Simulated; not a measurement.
We consider SbTeI (C2/m, No. 12; cell taken from a computed entry), described by PBEsol (PAW).

Numerical settings: plane-wave cutoff 520 eV, 10×10×6 k mesh (along the axes of the cell as run), Fermi–Dirac smearing 0.01 eV, scalar-relativistic PAW data made under PBE.

Cell (relaxed with PBEsol):

```xyz
6
Lattice="6.8823 -2.1030 0.0850 6.8823 2.1030 0.0850 -5.8494 0.0000 7.0530" Properties=species:S:1:pos:R:3 pbc="T T T"
Sb    -2.5643     0.0000     5.3118
Sb    10.4795     0.0000     1.9112
Te     1.8403     0.0000     0.7115
Te     6.0748     0.0000     6.5116
I      2.0705     0.0000     4.5415
I      5.8447     0.0000     2.6815
```

Estimate the band gap, smallest direct gap on the k points sampled and Γ–Γ gap that the calculation returns.


- band gap: 0.66 eV
- smallest direct gap on the k points sampled: 1.03 eV
- Γ–Γ gap: 1.83 eV

Note: this cell isn't known to be the ambient phase, and symmetry holds it in the calculation.

Spin–orbit coupling is not included; with these elements it can move the gap by several tenths of an eV or more.

The program is a first-principles code.
